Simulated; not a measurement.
This input is the reference run, BN in the zinc blende structure (space group F-43m, No. 216), computed with PBE/PAW, no spin-orbit coupling:

Input:
```yaml
crystal:
  lattice:
    - [0, 1.8123419046, 1.8123419046]
    - [1.8123419046, 0, 1.8123419046]
    - [1.8123419046, 1.8123419046, 0]
  atoms:
    - { symbol: B, position: [0, 0, 0] }
    - { symbol: N, position: [0.25, 0.25, 0.25] }
basis: { ecutwfc: 420, ecutrho_ratio: 4, xc_grid: 2, fft_grid_basis: typed }
kpoints: { mp_grid: { grid: [16, 16, 16] } }
hamiltonian:
  xc: pbe
  dispersion: none
  pseudopotentials: { kind: paw }
scf: { occupations: { method: fermi_dirac, width: 0.05 }, convergence: { dr2_threshold: 0.0000000002 } }
output: { forces: true, stress: true }
checkpoint: { write: state.ck, write_every: 1000 }
```

### Question
Write the input for this change: tensile biaxial strain of 1.50 % in the plane normal to [001], as in epitaxy on a mismatched substrate; the out-of-plane cell vector and the atoms relax.

### Answer
Input:
```yaml
crystal:
  lattice:
    - [2.6014840787, 0, 0]
    - [0, 2.6014840787, 0]
    - [1.3007420393, -1.3007420393, 1.7987493403]
  atoms:
    - { symbol: B, position: [0, 0, 0] }
    - { symbol: N, position: [0.75, 0.75, 0.5] }
basis: { ecutwfc: 420, ecutrho_ratio: 4, xc_grid: 2, fft_grid_basis: typed }
kpoints: { mp_grid: { grid: [16, 16, 16] } }
hamiltonian:
  xc: pbe
  dispersion: none
  pseudopotentials: { kind: paw }
scf: { occupations: { method: fermi_dirac, width: 0.05 } }
relax: { f_tol: 0.005, max_steps: 50, cell: { stress_tol: 0.01, fix: [a, b, gamma] } }
output: { forces: true, stress: true }
checkpoint: { write: state.ck, write_every: 1000 }
```
This is the input that was run; other choices of cell and start would serve too.

Stability against distortions was not tested.
